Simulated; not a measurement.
Start from BP in the zinc blende structure (space group F-43m, No. 216; a = 4.537 Å).

The other end (x = 1) is AlP in the zinc blende structure (space group F-43m, No. 216): 20.56 Å³/atom, gap 1.93 eV.

Level of theory: r2SCAN (PAW, no spin-orbit coupling).

For the base:

```
Item                Value
---------------  --------
Volume per atom  11.67 Å³
```

The change: a fraction x = 0.25 of the B sites is given to Al, ordered in a cell of 8 atoms (starting symmetry Amm2) and fully relaxed.

Tabulated Pauling electronegativity and covalent radius: B 2.04, 0.84 Å; Al 1.61, 1.21 Å.

Starting cell:

```xyz
8
Lattice="0.0000 -2.4039 -2.4039 -4.8078 2.4039 -2.4039 4.8078 2.4039 -2.4039" Properties=species:S:1:pos:R:3 pbc="T T T"
P     -1.2020     1.2020    -3.6059
P      1.2020     3.6059    -3.6059
P      1.2020     1.2020    -1.2020
P      3.6059     1.2020    -3.6059
B      0.0000     0.0000     0.0000
B     -2.4039     2.4039    -4.8078
Al    -2.4039     0.0000    -2.4039
B      0.0000     2.4039    -2.4039
```

**Question.** Predict the new mixing energy.

**Answer.** The mixing energy is +0.275 eV/atom.

**Question.** What does the calculation give for the volume per atom after the change?

**Answer.** The volume per atom grows by 2.23 Å³ to 13.90 Å³.

Each cell is one ordered arrangement of few atoms, which overstates ordering effects compared with a random alloy. No phonon test of stability was made.
